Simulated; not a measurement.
The reference is La2O3 (space group P-3m1, No. 164; a = 3.906 Å, c = 6.040 Å).

Perturbation: a hydrostatic pressure of 7 GPa.

Levels (PAW): PBEsol (420 eV, without spin-orbit coupling); r2SCAN (500 eV, no SOC).

The geometry is relaxed with PBEsol.

```
Property                       Value
--------------------------  --------
PBEsol smallest direct gap   3.84 eV
PBEsol pressure             7.00 GPa
PBEsol band gap              3.75 eV
```

Task: Predict the smallest direct gap, pressure and band gap from r2SCAN.

Result: The smallest direct gap increases by 0.483 eV, from 3.84 eV to 4.33 eV; the pressure increases by 4.727 GPa (7.00 GPa → 11.72 GPa); the band gap goes up by 0.46 eV (3.75 eV → 4.21 eV).

Single points use the geometry relaxed with PBEsol. Their cutoffs differ, which shifts pressures a little. Load acts through the strain it causes; cell and atoms are relaxed under it. No phonon test of stability was made. No other phases were tried under pressure.
